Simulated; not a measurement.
Results of dielectric-dependent PBEsol hybrid (PAW) for SiGe (P6₃mc, No. 186, 4 atoms in the cell; start mp-978534).

Settings: plane-wave cutoff 460 eV, 9×9×4 k mesh (along the axes of the cell as run), Fermi–Dirac smearing 0.01 eV, exact-exchange fraction 0.069 as found, scalar-relativistic PAW data made under PBE.

Cell (relaxed with PBEsol):

```
CELL_PARAMETERS angstrom
      3.90059     0.00000     0.00000
     -1.95030     3.37801     0.00000
      0.00000     0.00000     6.44335
ATOMIC_POSITIONS crystal
  Si 0.66667 0.33333 0.87455
  Si 0.33333 0.66667 0.37455
  Ge 0.66667 0.33333 0.50045
  Ge 0.33333 0.66667 0.00045
```

Q: Give the computed band gap and smallest direct gap on the k points sampled.

A: 
- band gap = 0.66 eV (indirect)
- smallest direct gap on the k points sampled = 0.73 eV

Note: cell and atoms aren't relaxed at this level (pressure -0.4 GPa).

Spin–orbit coupling is not included.

Static lattice: no zero-point or thermal effects.

Computing time: very roughly 11 core-minutes.

A start named mp-… is a Materials Project structure, which need not be a measured phase.
